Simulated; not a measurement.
**InAs, element substitutions**

Base system: InAs in the zinc blende structure (space group F-43m, No. 216).

```
InAs
1.0
    0.00000     3.09331     3.09331
    3.09331     0.00000     3.09331
    3.09331     3.09331     0.00000
As In
1 1
Cartesian
  4.63997   4.63997   4.63997
  0.00000   0.00000   0.00000
```

Each row replaces one element on all its sites; cell and atoms are relaxed.

Computed with PBE, PAW, 420 eV (no SOC), earlier PAW set.

**Question.** Only one of these has a band gap. Which?
A. In → Ga
B. In → Cd
C. As → Ru

**Answer.** A, In → Ga. Computed: In → Cd: zero; In → Ga: 0.16 eV; As → Ru: zero

Stability against distortions was not tested. As relaxed here, CdAs and InRu are hypothetical phases, not in the database extracts checked. The final runs are not spin-polarised. An odd electron count without spin: CdAs and InRu. InRu has a high density of states at the Fermi level and may be magnetic at this level. A zero or small gap of InAs and GaAs can be the functional's error rather than a property of the material.
